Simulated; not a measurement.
Start from MnSi (space group P2_13, No. 198; a = 4.5176 Å; ferromagnetic). Axes: x, y, z lie along the cube axes.

Calculations: PBE (plane waves to 420 eV, PAW, no SOC).

Strains are applied to the cell and any free atomic positions relax; under biaxial strain the out-of-plane vector relaxes too.

One change was made to it. Results:

The energy grows by 11 meV/atom; the shortest interatomic distance goes up by 0.016 Å (2.279 Å → 2.295 Å); the largest site moment is nearly the same (0.98 μB against 1.00 μB); the pressure (mean of the normal stresses, compression positive) goes from zero to -5.1 GPa.

Task: What was done to the base?
A) strain tensor (xx, yy, zz, yz, xz, xy) = (+1.49, −2.48, +0.13, −0.82, −0.27, +0.59) %
B) isotropic strain −0.35 %
C) biaxial strain +1.90 %, plane normal [001], relaxed out of plane
D) uniaxial strain ε_xx = +1.10 %
E) uniaxial strain ε_zz = +0.24 %

Result: C, biaxial strain +1.90 %, plane normal [001], relaxed out of plane. For comparison, the pressure in the other runs: isotropic strain −0.35 % gives 2.2 GPa; strain tensor (xx, yy, zz, yz, xz, xy) = (+1.49, −2.48, +0.13, −0.82, −0.27, +0.59) % gives 2.1 GPa; uniaxial strain ε_zz = +0.24 % gives -0.5 GPa; uniaxial strain ε_xx = +1.10 % gives -2.2 GPa.

The magnetic state is the one reached from the starting moments; the real material's order can differ, and small cells can't hold many antiferromagnetic ones. Without a gap, meshes like the base's 10×10×10 leave anisotropic stresses uncertain by several tenths of a GPa, and small strain energies with them. No phonon test of stability was made.

The program is a quantum-chemistry and plane-wave code.
